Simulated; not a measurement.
# ZnCo3C under a change: non-magnetic

Base system: ZnCo₃C in the anti-perovskite structure (space group Pm-3m, No. 221; a = 3.684 Å; ferromagnetic; a cell from a computed database, its experimental status unchecked).

The change: spin polarisation is switched off and the cell is relaxed again.

Calculations: PBEsol (PAW; 420 eV plane waves; scalar-relativistic without spin-orbit coupling). Settings: 13×13×13 k-points, 0.05 eV Fermi–Dirac smearing.

- Lattice parameter a: 3.682 Å (base 3.684 Å)
- Space group (of the atoms, moments ignored): Pm-3m (No. 221) (base Pm-3m (No. 221))
- Shortest interatomic distance: 1.841 Å (base 1.842 Å)
- Energy relative to the base (σ→0): +0.01 eV/atom (to 0.01 eV only: unlike meshes or grids)
- Band gap: zero (base zero)

The magnetic state is the one reached from the starting moments; the real material's order can differ, and small cells can't hold many antiferromagnetic ones. Stability against distortions was not tested. Spin-polarised in the final run: base; the other runs are not. ZnCo3C has a high density of states at the Fermi level and may be magnetic at this level.
